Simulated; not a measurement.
Response to strain in K2PtC2

Consider K2PtC2 (space group P-3m1, No. 164; a = 5.2104 Å, c = 5.2258 Å; a cell from a computed database, its experimental status unchecked). Axes: x lies along a and z along c of the hexagonal cell.

Strains are applied to the cell and any free atomic positions relax.

Calculations: PBE, no spin-orbit coupling, earlier PAW set.

Candidates:
(a) isotropic strain +3.25 %
(b) uniaxial strain ε_zz = −5.40 %
(c) tensor shear ε_yz = +2.39 %

Base values:

```
Quantity   Result
--------  -------
Band gap  0.93 eV
```

### Question
Order them by band gap, highest first.

### Answer
(a) isotropic strain +3.25 % (1.07 eV), (c) tensor shear ε_yz = +2.39 % (0.89 eV), (b) uniaxial strain ε_zz = −5.40 % (0.52 eV)

With Pt present, leaving out spin-orbit coupling can change the band edges. Whether these cells are dynamically stable was not tested.
